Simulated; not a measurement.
Defect migration in monoclinic ZrO2 strained by +1.5 % along x and y, z held: interstitial H, charge state +1. Method: PBE, PAW (plane waves to 420 eV).

Cell of 96 host sites held at the strained lattice (strain from the relaxed PBE one, atoms relaxed); the Γ point alone; Fermi-Dirac width 0.01 eV, spin-restricted; finite-size errors left in. No zero-point or tunnelling terms. The charge state is imposed; whether it is stable for some Fermi level was not computed. Sites that were not tried may lie lower.

The step: a concerted move, in which H travels most; the atom moves 1.42 Å along (-0.19, -0.04, -0.22) of the unit cell; the moving atom starts with neighbours O at 0.98, O at 2.17 Å and ends with O at 1.00, O at 1.84, O at 2.10 Å. On the band's own sampling the forward barrier is 0.70 eV. Harmonic modes of the moving H atom alone, all others held, come from finite differences of 0.015 Å. The saddle point's order was not checked.

Problem. Which three frequencies does the atom have at the start and at the saddle point?

Solution. start 13.6, 26.6, 103.2 THz; saddle point 32.8i, 32.4 and 49.1 THz.

Problem. What attempt frequency and zero-point change of the barrier follow from these modes alone, and what classical rate at 500 K?

Solution. ν = (13.6 × 26.6 × 103.2) / (32.4 × 49.1) ≈ 23 THz. The zero-point energy changes the barrier by h/2 × (81.5 − 143.4) THz = -0.128 eV. The classical rate is ν exp(−0.70/0.0431) ≈ 2000000 s⁻¹. One atom's modes give a rough prefactor, not that of the whole cell.
